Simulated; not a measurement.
Step 2 of the relaxation of B vacancy + N vacancy + Si interstitial in zinc-blende BN, charge 0: positions (Å) and forces (eV/Å). These are PBE, PAW (plane waves to 420 eV) values and carry that method's errors. Γ-point k-points, spin-polarised from a moment of 2 μB. The relaxation began from host sites, with small random moves. Other starts of this defect can end lower.

```
215
Lattice="10.8745 0.0000 0.0000 0.0000 0.0000 -10.8745 0.0000 10.8745 0.0000" Properties=species:S:1:pos:R:3:forces:R:3 pbc="T T T"
B      0.0028     0.0010     0.0015    0.0341   -0.1892    0.0891
B      0.0022     1.8030    -1.8070    0.0009    0.1420    0.0655
B      1.8168     1.8143     0.0081   -0.0662    0.0192    0.0741
B      1.8060     0.0030    -1.8040    0.1344   -0.0713   -0.0369
N      0.9023     2.7182    -0.9007    0.0350   -0.0552   -0.0180
N      0.9031     0.9039    -2.7101   -0.0518   -0.0406   -0.0884
N      2.7170     0.9100    -0.8939    0.0043    0.0222   -0.1315
N      2.7003     2.7221    -2.7026   -0.2221    0.0281    0.1310
B      0.0020     3.6256    -0.0070   -0.0522   -0.1727    0.2095
B     -0.0072     5.4352    -1.8189    0.0829   -0.0514    0.1679
B      1.8022     5.4376     0.0047    0.1232    0.1088   -0.0081
B      1.7990     3.6244    -1.8016    0.0682    0.0603    0.0076
N      0.8966     6.3459    -0.9034   -0.0044   -0.1188   -0.1393
N      0.8982     4.5334    -2.7211    0.0595   -0.1143    0.0704
N      2.7073     4.5357    -0.8913   -0.0463    0.0235   -0.1554
N      2.6971     6.3530    -2.7097    0.1539    0.0551   -0.0546
B     -0.0003     7.2488    -0.0036   -0.1398   -0.0147    0.0750
B      0.0017     9.0580    -1.8067   -0.2258   -0.0641   -0.2092
B      1.8081     9.0681     0.0105    0.1032   -0.0831   -0.1685
B      1.8026     7.2517    -1.8045   -0.0601    0.0831   -0.0758
N      0.9026     9.9656    -0.9058    0.0539    0.0886    0.1401
N      0.8975     8.1564    -2.7200   -0.0753   -0.1184    0.1502
N      2.7127     8.1603    -0.9054   -0.0303   -0.0256    0.1470
N      2.7117     9.9679    -2.7099   -0.0634    0.0667    0.0382
B     -0.0010    -0.0095    -3.6229    0.1484   -0.0442   -0.0500
B      0.0173     1.8033    -5.4449   -0.1654    0.0123    0.1336
B      1.8088     1.8145    -3.6169    0.0951   -0.1792    0.0517
B      1.8170     0.0020    -5.4305    0.1400    0.1251   -0.0075
N      0.9143     2.7144    -4.5272   -0.2399    0.0477   -0.1215
N      0.9201     0.9058    -6.3428   -0.0219    0.0213    0.0770
N      2.7243     0.9073    -4.5069    0.0588    0.2550   -0.3042
N      2.7215     2.7235    -6.3392    0.8293    0.3137    0.3789
B     -0.0036     3.6180    -3.6272    0.1852   -0.0049   -0.0150
B     -0.0028     5.4321    -5.4388   -0.0285    0.1462   -0.1113
B      1.8065     5.4413    -3.6220   -0.1575    0.1301   -0.0212
B      1.8072     3.6125    -5.4525    0.2808    0.4298    0.4417
N      0.8939     6.3451    -4.5329    0.0581   -0.0387    0.1412
N      0.9058     4.5337    -6.3426   -0.0402   -0.1509   -0.0863
N      2.7251     4.5526    -4.5227   -1.0303   -0.7663   -0.1659
N      2.6912     6.3643    -6.3510   -0.1649   -0.0829    0.1761
B     -0.0115     7.2461    -3.6283    0.0122   -0.0002   -0.0154
B     -0.0069     9.0536    -5.4365    0.0807    0.1846   -0.1358
B      1.8013     9.0666    -3.6126    0.0969    0.0180   -0.3398
B      1.7915     7.2616    -5.4300    0.1777   -0.0409   -0.3881
N      0.9073     9.9689    -4.5329   -0.1526   -0.1304    0.2530
N      0.8964     8.1656    -6.3458    0.0749   -0.1565    0.1544
N      2.7059     8.1656    -4.5323   -0.2165    0.1681    0.2069
N      2.7218     9.9814    -6.3372    0.0781   -0.1089    0.0006
B      0.0114    -0.0001    -7.2481   -0.0290   -0.0099   -0.0659
B      0.0054     1.8100    -9.0620    0.2053   -0.0205    0.0451
B      1.8330     1.8279    -7.2356   -0.1333   -0.3385   -0.2501
B      1.8216     0.0098    -9.0521   -0.0115   -0.1011   -0.0259
N      0.9210     2.7178    -8.1539   -0.1654    0.0664   -0.0138
N      0.9124     0.9026    -9.9655   -0.0021    0.1594    0.0102
N      2.7322     0.9182    -8.1416    0.0192   -0.0241   -0.0268
N      2.7196     2.7237    -9.9596    0.1397   -0.0392   -0.0044
B      0.0083     3.6154    -7.2503    0.0307    0.1757   -0.1456
B      0.0040     5.4416    -9.0659   -0.0581   -0.1555   -0.0312
B      1.8098     5.4418    -7.2547   -0.0230    0.1120   -0.0617
B      1.8170     3.6287    -9.0601    0.0647    0.0476    0.0918
N      0.8975     6.3496    -8.1601    0.1098   -0.0915    0.0225
N      0.9059     4.5309    -9.9710   -0.1107    0.0775    0.0303
N      2.7204     4.5474    -8.1628    0.0431   -0.2010    0.1465
N      2.7164     6.3506    -9.9750   -0.1988    0.0013    0.0090
B     -0.0044     7.2489    -7.2493    0.0217    0.1920   -0.1057
B      0.0020     9.0653    -9.0655    0.0256   -0.0321    0.0760
B      1.8121     9.0691    -7.2429    0.0194    0.1112   -0.1406
B      1.8077     7.2550    -9.0584    0.0832    0.0241   -0.1054
N      0.9110     9.9754    -8.1574    0.0348   -0.0980    0.0950
N      0.9023     8.1591    -9.9686    0.0581   -0.0451    0.0137
N      2.7151     8.1654    -8.1523   -0.0673    0.0488   -0.1148
N      2.7200     9.9726    -9.9605    0.0177    0.1279   -0.0958
B      3.6311     0.0089     0.0063   -0.1861   -0.0862    0.1787
B      3.6174     1.8202    -1.7988    0.0527   -0.1305    0.0256
B      5.4364     1.8097     0.0191    0.0483    0.1324   -0.1074
B      5.4400    -0.0144    -1.7974   -0.1854    0.1664   -0.0110
N      4.5306     2.7230    -0.8930   -0.1565   -0.1391    0.1095
N      4.5247     0.8958    -2.6894   -0.0806   -0.3457    0.1169
N      6.3418     0.8946    -0.8874    0.1981   -0.0977   -0.0894
N      6.3397     2.6929    -2.6842    0.1541   -0.3889    0.3714
B      3.6245     3.6332     0.0110   -0.0657   -0.0845    0.0513
B      3.6003     5.4546    -1.7992    0.0397   -0.0684    0.2931
B      5.4356     5.4459    -0.0058   -0.0623   -0.1761    0.1238
B      5.4261     3.6231    -1.7778    0.0509    0.0360   -0.6186
N      4.5330     6.3528    -0.9076   -0.1980   -0.0968   -0.0114
N      4.4870     4.5448    -2.6763    0.0945   -0.2348   -0.3644
N      6.3396     4.5297    -0.9118    0.0036   -0.1361    0.4705
N      6.3259     6.3471    -2.7614   -0.2924   -1.4866    0.6581
B      3.6260     7.2552     0.0009   -0.1286    0.1004   -0.0693
B      3.6128     9.0662    -1.8056    0.1576    0.0209    0.0215
B      5.4409     9.0620    -0.0076   -0.2757    0.0332    0.1704
B      5.4338     7.2461    -1.8250   -0.2522    0.1994   -0.0225
N      4.5263     9.9731    -0.8944    0.1380   -0.1766   -0.1703
N      4.5179     8.1657    -2.7166    0.1015   -0.0043    0.0125
N      6.3359     8.1488    -0.9178    0.2986    0.0662    0.0372
N      6.3415     9.9645    -2.7194    0.0712   -0.0390    0.1370
B      3.6172    -0.0013    -3.6124    0.0944   -0.0268   -0.0037
B      3.6715     1.8473    -5.4020   -0.4915   -0.1774   -0.3254
B      5.4147     1.7756    -3.5652    0.4114    0.6185   -0.6794
B      5.4457     0.0120    -5.4323   -0.0106   -0.4409    0.1432
N      4.5347     2.7198    -4.4446    0.0707    0.3418    0.4126
N      4.5529     0.9138    -6.3182    0.0688    0.6293   -0.1184
N      6.3527     0.8834    -4.5245   -0.0677    0.6910    0.1243
N      6.4347     2.7121    -6.3446    0.0755    0.3520    0.4127
B      3.5694     3.6372    -3.5993    1.1610   -0.4007    0.1931
B      3.5620     5.4405    -5.4440    1.1842    0.9544   -0.5209
B      5.3206     5.4614    -3.6249   -0.2632    0.7643    0.9726
N      4.4800     6.3839    -4.5372    0.0338   -0.2731   -0.0797
N      4.5023     4.6169    -6.3674    0.6866   -0.0815    0.8360
N      6.3232     6.3703    -6.3882    0.4082   -0.0586    0.0544
B      3.5948     7.2782    -3.6178    0.1406   -0.1531   -0.0590
B      3.6202     9.0691    -5.4332   -0.0214    0.1123   -0.0779
B      5.4341     9.0702    -3.6280   -0.1419   -0.1687   -0.0001
B      5.4171     7.2765    -5.4528    0.0491   -0.4941    0.0430
N      4.5290     9.9728    -4.5276   -0.0165    0.0257    0.0522
N      4.5219     8.1662    -6.3494   -0.0260    0.1222   -0.0547
N      6.3305     8.1563    -4.5437   -0.0594   -0.0131    0.1168
N      6.3460     9.9664    -6.3436    0.0272    0.1070   -0.0841
B      3.6448     0.0210    -7.2327   -0.2975   -0.1636   -0.1036
B      3.6341     1.8240    -9.0395   -0.0858    0.0936   -0.0811
B      5.4782     1.8470    -7.1962   -0.6043   -0.1438   -0.5558
B      5.4419     0.0025    -9.0503   -0.0072    0.1818   -0.0201
N      4.5356     2.7502    -8.1337    0.6634   -0.7640   -0.0346
N      4.5313     0.9163    -9.9535    0.1327   -0.0907    0.0326
N      6.3614     0.9158    -8.1477   -0.2290   -0.1185    0.1359
N      6.3430     2.7237    -9.9572    0.0668   -0.2374   -0.0828
B      3.6801     3.6455    -7.2370   -1.0901    0.1417    0.3691
B      3.6180     5.4480    -9.0736    0.0197    0.0979    0.1293
B      5.4192     5.4443    -7.2867   -0.2750    0.7322    0.4427
B      5.4414     3.6329    -9.0479   -0.1266   -0.0865   -0.2254
N      4.5151     6.3738    -8.1875    0.3987   -0.3475    0.1246
N      4.5335     4.5350    -9.9635    0.0123    0.1428   -0.1904
N      6.3380     4.5189    -8.1512    0.3634    0.5297   -0.5032
N      6.3421     6.3443    -9.9805    0.1116    0.1101    0.0563
B      3.6166     7.2617    -7.2553   -0.0212   -0.1039   -0.0196
B      3.6248     9.0704    -9.0617   -0.0333    0.0133    0.1080
B      5.4370     9.0701    -7.2490   -0.0245    0.0130   -0.1311
B      5.4386     7.2657    -9.0816   -0.2516   -0.1076    0.1940
N      4.5320     9.9806    -8.1496    0.1200   -0.0710    0.0180
N      4.5267     8.1655    -9.9748    0.1791    0.0661   -0.0345
N      6.3414     8.1689    -8.1730    0.1992   -0.0279    0.0354
N      6.3421     9.9682    -9.9678    0.1715   -0.0419   -0.0396
B      7.2542    -0.0125     0.0038   -0.0563    0.1027    0.0837
B      7.2707     1.7732    -1.7824   -0.4495    0.5685   -0.1658
B      9.0689     1.8007     0.0080    0.0371    0.1066   -0.0279
B      9.0715    -0.0204    -1.8108   -0.1931    0.1287   -0.0143
N      8.1614     2.7077    -0.8914    0.0139   -0.1202   -0.1791
N      8.1598     0.8898    -2.7189    0.1733    0.0367    0.2327
N      9.9718     0.8965    -0.9012   -0.0638    0.0583   -0.1411
N      9.9716     2.7142    -2.7163   -0.0059   -0.2659    0.0674
B      7.2504     3.6167     0.0117   -0.0498    0.0310   -0.1493
B      7.2504     5.3959    -1.8035   -0.4726    0.7636   -0.7812
B      9.0641     5.4352    -0.0052   -0.0850   -0.1564   -0.0011
B      9.0611     3.6107    -1.8115   -0.0754   -0.2516    0.1140
N      8.1512     6.3262    -0.9192   -0.0166    0.0344    0.0668
N      8.1192     4.4898    -2.7324    0.8115    0.9479    0.1143
N      9.9611     4.5239    -0.9140    0.0614    0.1340   -0.0157
N      9.9558     6.3252    -2.7226    0.0523    0.2458   -0.0444
B      7.2526     7.2457    -0.0145   -0.2028   -0.0476    0.0396
B      7.2513     9.0518    -1.8217   -0.1317   -0.0611   -0.0164
B      9.0664     9.0546    -0.0083   -0.0995   -0.0153    0.1182
B      9.0492     7.2340    -1.8213    0.0095    0.1535   -0.0660
N      8.1544     9.9568    -0.9087    0.1043    0.0165   -0.0157
N      8.1432     8.1382    -2.7294   -0.0225   -0.1672   -0.0041
N      9.9614     8.1453    -0.9104    0.0938    0.0303   -0.0724
N      9.9622     9.9567    -2.7217    0.2009   -0.0430    0.1381
B      7.2497    -0.0094    -3.6256    0.0745   -0.1456   -0.0408
B      7.2789     1.7902    -5.4483    0.3166   -0.0783    0.0408
B      9.0882     1.7781    -3.6103   -0.1449    0.4765   -0.4462
B      9.0725    -0.0160    -5.4327    0.0539   -0.0774   -0.2800
N      8.1942     2.7060    -4.5447   -0.3604   -0.7458    0.7318
N      8.1900     0.8768    -6.3579   -0.3536    0.3337    0.4740
N      9.9836     0.8877    -4.5341   -0.0982    0.1655    0.1712
N      9.9925     2.7039    -6.3550   -0.5442    0.2826    0.3785
B      7.2767     3.5514    -3.5773    0.2241   -1.3199   -0.0678
B      7.2542     5.4389    -5.5366    0.6624    1.0488   -0.6137
B      9.0791     5.4146    -3.6216   -1.1553    0.1287   -0.5319
B      9.0517     3.6254    -5.4304    0.8695   -0.2049   -0.6086
N      8.1131     6.3285    -4.5613    0.3627   -0.8580    0.5546
N      8.2017     4.5326    -6.3791   -0.8201   -0.2620   -0.0645
N      9.9649     4.5213    -4.5346    0.0982    0.1100    0.1222
N      9.9649     6.3492    -6.3483   -0.0029   -0.3097    0.0142
B      7.2038     7.2057    -3.6436    0.7754    0.9766   -0.3269
B      7.2409     9.0560    -5.4440    0.2023    0.0667    0.0822
B      9.0540     9.0447    -3.6280   -0.0774    0.0399   -0.0037
B      9.0398     7.2360    -5.4474    0.2019    0.2396   -0.0608
N      8.1579     9.9566    -4.5305   -0.0748    0.0047   -0.0544
N      8.1558     8.1563    -6.3524   -0.0013    0.0592   -0.1283
N      9.9557     8.1467    -4.5345   -0.0038   -0.1425    0.0691
N      9.9766     9.9599    -6.3489   -0.0060    0.0660    0.1795
B      7.2634    -0.0040    -7.2493   -0.0166   -0.0949   -0.1204
B      7.2577     1.8032    -9.0610    0.1084    0.1887   -0.0264
B      9.0782     1.8047    -7.2591    0.1184   -0.0778    0.0853
B      9.0671    -0.0062    -9.0587    0.1027    0.0357   -0.1997
N      8.1809     2.7099    -8.1699   -0.1328    0.0882   -0.2493
N      8.1642     0.9015    -9.9694   -0.1174   -0.1880    0.0480
N      9.9803     0.9010    -8.1615   -0.0215   -0.0111    0.0399
N      9.9771     2.7107    -9.9708    0.0473    0.1753   -0.0594
B      7.2659     3.6077    -7.2903    0.5778    0.0743    0.6257
B      7.2521     5.4462    -9.0807   -0.1226   -0.3502    0.3719
B      9.0709     5.4353    -7.2679    0.4277    0.1630   -0.0865
B      9.0797     3.6224    -9.0727   -0.1496   -0.0979    0.0732
N      8.1627     6.3420    -8.1684   -0.1445    0.1160   -0.1333
N      8.1555     4.5259    -9.9749    0.1228    0.1356    0.0627
N      9.9796     4.5283    -8.1681    0.0160    0.0219    0.0589
N      9.9660     6.3374    -9.9746    0.0531    0.1559   -0.0536
B      7.2662     7.2728    -7.2824   -0.5284   -0.2635    0.3037
B      7.2548     9.0619    -9.0736   -0.1207    0.0959    0.0711
B      9.0744     9.0613    -7.2579   -0.1885    0.0261    0.0695
B      9.0611     7.2474    -9.0761    0.1447    0.0324    0.1342
N      8.1639     9.9659    -8.1666   -0.0792   -0.1277    0.1351
N      8.1536     8.1488    -9.9785    0.0926    0.0551   -0.0825
N      9.9692     8.1587    -8.1616   -0.0130   -0.1594   -0.0797
N      9.9728     9.9602    -9.9719   -0.1029    0.1625   -0.0221
Si     5.8619     4.0124    -5.0041   -2.1255   -1.2664   -2.0175
```

The cell's energy here lies 0.85 eV above the relaxed end, reached after 6 steps.
